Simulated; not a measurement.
Structures of equal composition on the (111) surface of silicon (Si plane on top): (√3x√3)R30° Ga adatom at H3; (√3x√3)R30° Ga adatom at T4. The slabs share one bottom face, and each structure is named by its start. These are constructed structures in small cells; real faces may alloy, dewet or reconstruct in larger ones, and not all known structures of the face are among them. Slabs of about 13 Å with all that they carry, Fermi-Dirac smearing of 0.025 eV. Bottom of the slabs: F caps. Relaxed from the named starts with such symmetry as they have, on meshes of like density; energies extrapolated to zero smearing; no spin-orbit coupling, no U. Spin-polarised runs, if any, are marked in brackets, and their order is one that fits the cell; the others ran without spin. Where a second, spin-polarised start was run, the lower counts.

The numbers are results of PBE (plane waves to 420 eV, PAW), not measurements.

**Question.** Order them by energy per 1x1 cell (lowest first) at the level PBE.

**Answer.** (√3x√3)R30° Ga adatom at T4 (0.000 eV), (√3x√3)R30° Ga adatom at H3 (0.093 eV)
